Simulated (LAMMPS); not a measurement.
MD of Ni3Al (L1_2) at zero pressure, 864 atoms, as a crystal; each row is its own run. At 1730 K and above the crystal is superheated: real Ni3Al has melted by then, but these short runs without a surface stay solid.

Method: classical MD, pair style meam, file MoCoNiVFeAlCr_2nn.meam (LAMMPS).

| T (K) | enthalpy (eV/atom) |
|---|---|
| 200 | -4.5619 |
| 300 | -4.5354 |
| 740 | -4.4162 |
| 990 | -4.3475 |
| 1240 | -4.2777 |
| 1480 | -4.2071 |
| 1980 | -4.0524 |

### Question
Fit a straight line, y = a + b x, to these rows (x is the first column, y the second) and predict the run at x = 1730.

### Answer
Least squares gives a = -4.6238 and b = 0.0002840. At x = 1730 the fit predicts -4.1324 eV/atom. The run itself gave -4.1324 ± 0.0005 eV/atom, so the fit is on it to these digits, within the run's error. That close a hit is partly chance: the enthalpy curves upwards with temperature, and the straight line happens to cross it near 1730 K. At 1480 K the line lies above the run, at 1980 K below it.
